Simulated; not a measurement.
Start from BaAg$_{2}$GeS$_{4}$ (space group I-42m, No. 121; a = 6.7264 Å, c = 8.0504 Å). Axes: x, y, z lie along a, b, c of the conventional cell.

Computed with PBEsol/PAW, spin-orbit coupling left out.

One thing is altered: uniaxial strain ε_zz = −2.25 %, all other strain components held at zero, atoms relaxed at fixed cell.

Predict the stress tensor and what it implies for the stiffness.

Stress of the strained cell less that of the base (GPa, compression positive):
```
   0.96    0.00    0.00
   0.00    0.96    0.00
   0.00    0.00    1.23
```

Then −Δσ_ii/ε with ε = -0.0225 gives secant stiffness values (nonlinear terms included at this strain): C33 ≈ 55 GPa, C13 ≈ 43 GPa and C23 ≈ 43 GPa.

No phonon test of stability was made.
